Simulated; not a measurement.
Take CsBr in the CsCl type structure (space group Pm-3m, No. 221; a = 4.242 Å) as the base. Axes: x, y, z lie along the cube axes.

All numbers come from PBEsol (plane waves to 420 eV, PAW, spin-orbit coupling left out).

A first run, uniaxial strain ε_xx = +1.63 %, gives secant values C11 ≈ 30 GPa and C12 ≈ 7.6 GPa from its stress. A second run applies biaxial strain +2.07 %, plane normal [001], relaxed out of plane.

What does linear elasticity predict for −ε⊥/ε∥ in the second run, and what does the run give?

Linear elasticity: 2 C12/C11 = 0.51. The run gives 0.47; any difference comes from nonlinear terms at these strains and numerical noise.

No phonon test of stability was made.

The program is a code for electronic structure.
